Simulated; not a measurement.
# ZnCu2SnS4 under a change: uniaxial strain ε_xx = +0.75 %

The reference is ZnCu2SnS4 (space group I-4, No. 82; a = 5.468 Å, c = 10.935 Å). Axes: x, y, z lie along a, b, c of the conventional cell.

Now apply this change: the cell is stretched by 0.75 % along x with no lateral relaxation; the atoms relax in the strained cell.

Method: PBE (PAW, without spin-orbit coupling). k-mesh 9×9×9 (Γ-centred); smearing 0.05 eV (Fermi–Dirac).

- Volume per atom: 20.59 Å³ (base 20.44 Å³)
- Space group: C2 (No. 5) (base I-4 (No. 82))
- Shortest interatomic distance: 2.323 Å (base 2.317 Å)
- Energy relative to the base (free energy F): +0.3 meV/atom
- Band gap: zero (base zero)
- Valley order (the lowest conduction-band minima on the path, energy above the VBM, named in the base's zone): Γ 0.02 eV; X (1/2, 1/2, 0) 0.45 eV; X (0, 0, 1/2) 0.45 eV (base Γ 0.05 eV; X (0, 0, 1/2) 0.47 eV)
- Stress (xx, yy, zz, yz, xz, xy; compression positive): (-0.7, -0.4, -0.4, 0.0, 0.0, 0.0) GPa (rough)

Without a gap, meshes like the base's 9×9×9 leave anisotropic stresses uncertain by several tenths of a GPa, and small strain energies with them. No phonon test of stability was made. All final runs are without spin polarisation. Gaps under 0.05 eV, about the width of the smearing, are given as zero. The zero or small gap of ZnCu2SnS4 can change with the level of theory.
